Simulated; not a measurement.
Base system: Ga₂O₃ (space group C2/m, No. 12; a = 12.2547 Å, b = 3.0389 Å, c = 5.8078 Å, α = 90.00°, β = 103.81°, γ = 90.00°).

Method: Kohn–Sham DFT with the r2SCAN functional, run with PAW and 500 eV plane waves, scalar-relativistic without spin-orbit coupling, earlier PAW set.

For the base:

| Quantity | Result |
|---|---|
| Gap character | indirect, k = (0.455, -0.455, -1/2) in the run's primitive reciprocal basis → Γ |
| Volume per atom | 10.50 Å³ |
| Band gap | 3.03 eV |

One thing is altered: cell and atoms relaxed at a pressure of 30 GPa.

Question: Estimate the effect on the gap character, volume per atom and band gap, and give the electron mass at 30 GPa.

Answer: The gap stays indirect, with the conduction minimum at Γ and the valence maximum at or near M₂ (the base's k = (0.455, -0.455, -1/2) is the mesh point next to M₂, so the k-mesh doesn't resolve a shift); the volume per atom drops by 1.616 Å³, from 10.50 Å³ to 8.89 Å³; the band gap grows by 1.07 eV (3.03 eV → 4.10 eV); the electron mass amounts to 0.29 mₑ (at Γ).

Load acts through the strain it causes; cell and atoms are relaxed under it. The cell is not squeezed evenly: a shrinks from 12.25 to 10.50 Å while c grows from 5.81 to 6.05 Å, and the atoms shift within the cell. The changes in volume and gap include this strong distortion, though the space group stays C2/m. Effective masses come from finite differences of ±0.01 Å⁻¹. Whether these cells are dynamically stable was not tested. Competing high-pressure phases were not computed.
